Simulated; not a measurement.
## Response to strain in CdGa2Se4

Take CdGa2Se4 (space group I-4, No. 82; a = 5.726 Å, c = 10.781 Å) as the base.

Strains are applied to the cell and any free atomic positions relax.

Computed with PBEsol (plane waves to 420 eV, PAW, scalar-relativistic without spin-orbit coupling).

Notes on the quantities. pressure: mean of the normal stresses, compression positive.

```tsv
isotropic strain (%)	pressure (GPa)
-3	4.2
-2.25	?
-1.5	1.9
-0.75	0.9
0	0.0
```

### Question
Fit P = P₀ − Bδ + Cδ² with δ = (1 + ε)³ − 1 to the rows shown and predict the withheld row.

### Answer
Least squares on the printed values gives P₀ = 0.0 GPa, B = 37.5 GPa (at held cell shape), C = 121 GPa (largest residual 0.0 GPa); this predicts 3.0 GPa, and the run gives 3.0 GPa, in agreement.

Stability against distortions was not tested.

The program is a quantum-chemistry and plane-wave code.
